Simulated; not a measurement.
Cost and result by functional for the surface energy of the (001) surface of rutile RuO2 in its 1x1 cell (cut with top plane 2 O + Ru, bottom plane 2 O + Ru), outermost plane spacing 1.56 Å in the ideal cut, in the program (plane waves, PAW). Single points on the PBE structure, on one kind of machine; costs are rough ratios of the slab run's core time (references not counted) to the cheapest single point. r2SCAN's cost holds its higher cutoff (500 against 420 eV). Differences are taken against r2SCAN for comparison alone: no measured value is at hand, so the table doesn't rank accuracy.

Model: 24-atom slab, O16Ru8, 10.9 Å thick at the start, 8x8x1 mesh, Fermi-Dirac 0.1 eV, dipole correction, all atoms relaxed; held to the start's symmetry, so lower structures may exist; no spin, no spin-orbit, no U. These notes are the PBE run's.

```
functional                     relative cost  surface energy (J/m²)  less r2SCAN (J/m²)
-----------------------------  -------------  ---------------------  ------------------
PBEsol                                     1                   1.89               -0.05
LDA                                        1                   2.16                0.22
RPBE                                       1                   1.35               -0.59
r2SCAN                                     2                   1.94                0.00
PBE (the relaxed run's value)              –                   1.62               -0.31
```

The values span 0.81 J/m², while the single points' costs differ by a factor of roughly 2. Differences are of unrounded values.

The program is an electronic-structure code.
